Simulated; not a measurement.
## Alloy series in K

Base system: K in the bcc (W type) structure (space group Im-3m, No. 229).

```yaml
crystal:
  lattice:
    - [-2.63975, 2.63975, 2.63975]
    - [2.63975, -2.63975, 2.63975]
    - [2.63975, 2.63975, -2.63975]
  atoms:
    - { symbol: K, position: [0.00000, 0.00000, 0.00000] }
```

The other end (x = 1) is Cs in the bcc (W type) structure (space group Im-3m, No. 229): 116.58 Å³/atom, gap zero.

Cs replaces a fraction x of K; each row is one arrangement (x, atoms in the cell, starting space group or random), fully relaxed.

Levels (PAW, earlier PAW set): PBE (420 eV, scalar-relativistic without spin-orbit coupling); PBEsol (420 eV, without spin-orbit coupling).

The base cell above is that of PBE; each level relaxes its own structures.

```csv
case,"volume per atom, PBE","volume per atom, PBEsol"
"x(Cs) = 0.25, 4 atoms, Cmmm",83.87 Å³,79.57 Å³
"x(Cs) = 0.25, 4 atoms, P4/mmm",84.13 Å³,[?]
"x(Cs) = 0.5, 4 atoms, Fd-3m",92.10 Å³,[?]
"x(Cs) = 0.75, 4 atoms, P2/m",104.48 Å³,98.21 Å³
```

Q: Complete the table.

A: 
- x(Cs) = 0.25, 4 atoms, P4/mmm, volume per atom, PBEsol: 80.04 Å³
- x(Cs) = 0.5, 4 atoms, Fd-3m, volume per atom, PBEsol: 86.68 Å³

PBE lies above PBEsol in every row, by 4.09 Å³ to 6.28 Å³. They put the cases in the same order.

These are small ordered cells, not random alloys; other orderings at the same x differ. Stability against distortions was not tested. All final runs are without spin polarisation. Under x(Cs) = 0.25, 4 atoms, Cmmm and x(Cs) = 0.25, 4 atoms, Cmmm the cell changed shape so far that it is another structure.
